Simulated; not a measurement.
Cell and atoms of amorphous Si29O50 on polar orthorhombic ZrO2 (001): Atoms 1 to 104 are the crystal's; the lateral cell is the crystal's, and c was relaxed.

```
CELL_PARAMETERS angstrom
     10.64758     0.00000     0.00000
      0.00000    10.19590     0.00000
      0.00000     0.00000    23.37502
ATOMIC_POSITIONS crystal
  O  0.35120 0.52658 0.98749
  O  0.06623 0.00844 0.99705
  O  0.33982 0.99206 0.00559
  O  0.06210 0.51300 0.00059
  O  0.81043 0.43631 0.02373
  O  0.59739 0.01600 0.98688
  O  0.81910 0.95256 0.02557
  O  0.58535 0.54130 0.00606
  O  0.11178 0.25960 0.09394
  O  0.36220 0.26090 0.07091
  O  0.11548 0.76093 0.09228
  O  0.36188 0.73954 0.08092
  O  0.62241 0.25524 0.10459
  O  0.86634 0.21882 0.10431
  O  0.62141 0.75930 0.08343
  O  0.87041 0.71904 0.09841
  O  0.41997 0.48820 0.11387
  O  0.18332 0.02401 0.10877
  O  0.43785 0.96727 0.11281
  O  0.17220 0.51775 0.10729
  O  0.92914 0.46281 0.12183
  O  0.68080 0.02188 0.11773
  O  0.94432 0.95718 0.12115
  O  0.66629 0.50830 0.11427
  O  0.17286 0.22931 0.19900
  O  0.41965 0.26153 0.18953
  O  0.15363 0.74798 0.20007
  O  0.39306 0.73610 0.20040
  O  0.65778 0.25462 0.21558
  O  0.91154 0.24493 0.21377
  O  0.64193 0.76568 0.20066
  O  0.89227 0.73414 0.20662
  O  0.31008 0.46726 0.22169
  O  0.07095 0.01020 0.22304
  O  0.32734 0.97777 0.21211
  O  0.06667 0.51573 0.22250
  O  0.81447 0.47523 0.23038
  O  0.56976 0.02265 0.23151
  O  0.81594 0.97664 0.22389
  O  0.56414 0.53232 0.22040
  O  0.09730 0.24937 0.31206
  O  0.34584 0.23761 0.30534
  O  0.08533 0.73862 0.30671
  O  0.34461 0.74159 0.31927
  O  0.59059 0.27366 0.32345
  O  0.84259 0.24435 0.32856
  O  0.59012 0.76567 0.31653
  O  0.84000 0.73774 0.31450
  O  0.39304 0.48602 0.32794
  O  0.13911 0.99731 0.32817
  O  0.38487 0.99133 0.32057
  O  0.13805 0.50301 0.32759
  O  0.89488 0.48140 0.34528
  O  0.64232 0.02007 0.33685
  O  0.89049 0.98001 0.33190
  O  0.64984 0.52600 0.33012
  O  0.13474 0.25436 0.42315
  O  0.38413 0.26841 0.41264
  O  0.15831 0.74314 0.41306
  O  0.42398 0.76599 0.43634
  O  0.54736 0.46574 0.42768
  O  0.88837 0.15200 0.43512
  O  0.65355 0.70773 0.42104
  O  0.88359 0.73919 0.42676
  O  0.18219 0.39527 0.53218
  O  0.11422 0.01489 0.43746
  O  0.36979 0.99750 0.43537
  O  0.05929 0.51912 0.44703
  O  0.78503 0.50072 0.45246
  O  0.60061 0.18094 0.43627
  O  0.72926 0.95723 0.44265
  O  0.30520 0.48334 0.44049
  Zr 0.52221 0.38186 0.05771
  Zr 0.23167 0.12845 0.03772
  Zr 0.48158 0.88235 0.03140
  Zr 0.22178 0.62475 0.03795
  Zr 0.97813 0.36341 0.04438
  Zr 0.74502 0.12238 0.04655
  Zr 0.97837 0.85341 0.03832
  Zr 0.75359 0.61150 0.04374
  Zr 0.26665 0.35993 0.14718
  Zr 0.02099 0.12938 0.15444
  Zr 0.26540 0.86025 0.14265
  Zr 0.01957 0.62913 0.15236
  Zr 0.77422 0.35521 0.15863
  Zr 0.52359 0.11062 0.15865
  Zr 0.77867 0.86538 0.14839
  Zr 0.52024 0.64560 0.14470
  Zr 0.48200 0.37929 0.25861
  Zr 0.22892 0.09970 0.26271
  Zr 0.46852 0.86473 0.26035
  Zr 0.22865 0.62264 0.26331
  Zr 0.97208 0.38980 0.27479
  Zr 0.73873 0.12308 0.27226
  Zr 0.97384 0.86617 0.26481
  Zr 0.72551 0.63597 0.25963
  Zr 0.24097 0.35510 0.36005
  Zr 0.00233 0.12173 0.36880
  Zr 0.25228 0.88510 0.38233
  Zr 0.01538 0.63946 0.37926
  Zr 0.73453 0.39380 0.38010
  Zr 0.48817 0.13419 0.36450
  Zr 0.73912 0.85971 0.36970
  Zr 0.49384 0.63441 0.37324
  Si 0.74064 0.03185 0.66000
  Si 0.97658 0.47859 0.69131
  Si 0.80668 0.36991 0.78602
  Si 0.31156 0.70454 0.57000
  Si 0.65204 0.06638 0.47839
  Si 0.25472 0.12950 0.75421
  Si 0.56892 0.47705 0.83841
  Si 0.44772 0.19021 0.83552
  Si 0.42877 0.89186 0.48223
  Si 0.58082 0.71283 0.75008
  Si 0.85136 0.83556 0.56016
  Si 0.49674 0.99454 0.74119
  Si 0.01835 0.95619 0.72720
  Si 0.01145 0.63160 0.95296
  Si 0.06608 0.74264 0.64015
  Si 0.43218 0.38568 0.45433
  Si 0.82863 0.11832 0.86211
  Si 0.01154 0.13452 0.96151
  Si 0.58765 0.14327 0.94435
  Si 0.13666 0.14606 0.47679
  Si 0.72745 0.34620 0.66334
  Si 0.47783 0.59357 0.96063
  Si 0.25831 0.36863 0.67315
  Si 0.77213 0.65839 0.46133
  Si 0.29302 0.29191 0.54872
  Si 0.82205 0.88694 0.77712
  Si 0.89195 0.09846 0.50097
  Si 0.49381 0.53907 0.64761
  Si 0.18304 0.51421 0.48464
  O  0.91499 0.94459 0.51990
  O  0.72074 0.44611 0.83392
  O  0.60077 0.25804 0.99214
  O  0.77531 0.92015 0.61304
  O  0.29762 0.28024 0.61777
  O  0.99653 0.59776 0.88916
  O  0.35392 0.03218 0.72048
  O  0.54328 0.59652 0.79325
  O  0.22426 0.64016 0.52155
  O  0.60295 0.42291 0.63632
  O  0.76601 0.72416 0.52714
  O  0.89368 0.20368 0.99521
  O  0.97287 0.85502 0.77756
  O  0.11725 0.74070 0.98097
  O  0.21362 0.72008 0.62454
  O  0.11134 0.41541 0.67111
  O  0.26111 0.15238 0.51840
  O  0.47458 0.75137 0.96533
  O  0.00474 0.63619 0.68476
  O  0.96787 0.75247 0.58792
  O  0.49211 0.84088 0.76079
  O  0.85269 0.99548 0.71619
  O  0.72743 0.77051 0.76010
  O  0.52169 0.53293 0.89923
  O  0.85259 0.23033 0.81356
  O  0.86006 0.42503 0.65009
  O  0.56484 0.65340 0.68580
  O  0.53382 0.09502 0.79332
  O  0.36980 0.47874 0.68108
  O  0.43338 0.61409 0.59135
  O  0.74794 0.18809 0.64486
  O  0.74998 0.13270 0.52568
  O  0.96042 0.09809 0.89702
  O  0.35989 0.84228 0.54228
  O  0.71099 0.15259 0.90261
  O  0.02135 0.16811 0.52416
  O  0.60697 0.00387 0.69178
  O  0.42762 0.34688 0.52230
  O  0.54511 0.97577 0.51070
  O  0.06928 0.88902 0.67075
  O  0.12633 0.23738 0.97506
  O  0.70875 0.34175 0.73277
  O  0.26261 0.27460 0.72847
  O  0.30131 0.15037 0.82031
  O  0.88514 0.69955 0.98778
  O  0.10963 0.07189 0.74895
  O  0.46554 0.15289 0.90278
  O  0.78637 0.97964 0.82977
  O  0.48747 0.34323 0.82415
  O  0.92944 0.44402 0.75711
```

Computed with PBE, scalar-relativistic without spin-orbit coupling (plane waves to 420 eV, PAW).

The film was packed at random, melted and quenched on the CHGNet potential while the crystal's atoms were held, annealed with the faces free, and all was then relaxed with DFT. O atoms were pushed apart under 1.9 Å during the dynamics, to hinder bonds among them. The hot cell started wider than the set density and was brought back towards it in steps. It is the lowest in DFT energy of 8 quenches. It is a model cell: composition and starting density were chosen by hand. No dispersion term was used.

Bonds are counted up to O-O 1.58 Å, O-Zr 2.74 Å, O-Si 1.98 Å, Zr-Zr 3.41 Å, Zr-Si 2.93 Å, Si-Si 2.60 Å. Two cations that share two anions don't count as bonded, nor two that share one unless they lie closer than Zr-Zr 3.32 Å, Zr-Si 2.85 Å, Si-Si 2.38 Å.

Q: Which bonds join crystal and film, and how many per nm² of interface (two interfaces a cell)?

A: O-Si: 22 (10.1 per nm²), Zr-O: 11 (5.1 per nm²).

Q: Give the coordination and bond lengths of the film's atoms.

A: 
- Mean coordination of O: 2.10 (1 with 1, 43 with 2, 6 with 3)
- Mean coordination of Si by anions: 4.00 (29 with 4)
- Mean O-Si bond: 1.647 Å (spread 0.041 Å)
- Mean O-Zr bond: 2.222 Å (spread 0.156 Å)
- Bond angle at O: mean 130.5°, spread 21.2°
- Bond angle at Si: mean 109.3°, spread 7.0°

Q: How many Si atoms have 0, 1, 2, 3 and 4 or more oxygen neighbours?

A: 4: 29.
